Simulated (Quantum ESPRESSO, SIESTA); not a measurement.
A Quantum ESPRESSO input for a self-consistent single point of a sheet of TiS₂ (3 atoms in the cell) (DFT, PBE+U, plane waves, PseudoDojo standard norm-conserving (PBE) pseudopotentials):

```fortran
&CONTROL
 calculation = 'scf'
 prefix = 'pwscf'
 outdir = './tmp'
 pseudo_dir = './'
 tprnfor = .true.
 tstress = .true.
/
&SYSTEM
 ibrav = 0
 nat = 3
 ntyp = 2
 ecutwfc = 85
 occupations = 'smearing'
 smearing = 'gauss'
 degauss = 0.0099958
/
&ELECTRONS
 conv_thr = 1.0d-9
 mixing_beta = 0.3
/
ATOMIC_SPECIES
Ti    47.8670  Ti.upf
S     32.0600  S.upf
ATOMIC_POSITIONS {crystal}
Ti   -0.002464000   -0.004270000    0.502250000
S     0.333801000    0.660608000    0.582272000
S     0.668663000    0.343663000    0.415479000
K_POINTS {automatic}
8 8 1  0 0 0
CELL_PARAMETERS {angstrom}
   3.423749000     0.000000000     0.000000000
  -1.711874000     2.965053000     0.000000000
   0.000000000     0.000000000    16.783707000
HUBBARD {ortho-atomic}
U Ti-3d 8
```

Task: Write the same calculation as an input for SIESTA.

Result: This is the input that was run; spellings and numerical settings could be chosen otherwise.

```
# files in the folder: Ti.psml S.psml (PseudoDojo PBE standard)
SystemName  TiS2
SystemLabel TiS2

NumberOfAtoms                3
NumberOfSpecies              2
%block ChemicalSpeciesLabel
  1 22 Ti
  2 16 S
%endblock ChemicalSpeciesLabel
LatticeConstant              1.0 Ang
%block LatticeVectors
     3.423749000    0.000000000    0.000000000
    -1.711874000    2.965053000    0.000000000
     0.000000000    0.000000000   16.783707000
%endblock LatticeVectors
AtomicCoordinatesFormat      Ang
%block AtomicCoordinatesAndAtomicSpecies
    -0.001126416   -0.012660776    8.429616841  1
     0.011973181    1.958737732    9.772682642  2
     1.701026523    1.018979009    6.973277801  2
%endblock AtomicCoordinatesAndAtomicSpecies

XC.functional                GGA
XC.authors                   PBE
PAO.BasisSize                DZP
PAO.EnergyShift              0.01 Ry
MeshCutoff                   350 Ry
%block kgrid.MonkhorstPack
    8   0   0  0.0
    0   8   0  0.0
    0   0   1  0.0
%endblock kgrid.MonkhorstPack
OccupationFunction           MP
OccupationMPOrder            0
ElectronicTemperature        1578.21 K
DFTU.ProjectorGenerationMethod 2
DFTU.CutoffNorm              0.9
DFTU.FirstIteration          true
%block DFTU.proj
  Ti 1
  n=3 2
  8.00 0.00
  0.00 0.00
%endblock DFTU.proj

MaxSCFIterations             150
SCF.Mixer.Method             Pulay
SCF.Mixer.Weight             0.2
SCF.Mixer.History            8
SCF.DM.Tolerance             1.0E-04
Diag.ParallelOverK           true
WriteForces                  true
```

Basis, cutoffs and solver keys are the target program's own. So are the Hubbard projectors: SIESTA's are cut-off atomic orbitals, not the orthogonalized ones of `ortho-atomic`, so the same U of 8 eV doesn't act identically in the two programs. This input uses DFT, GGA PBE+U, numerical atomic orbitals DZP, PseudoDojo PBE standard norm-conserving potentials (rewritten from UPF to PSML).

The starting cell was generated: these elements placed on a structure prototype, without a prior relaxation; it need not be a known phase or ordering of this composition. Its atoms were displaced at random.
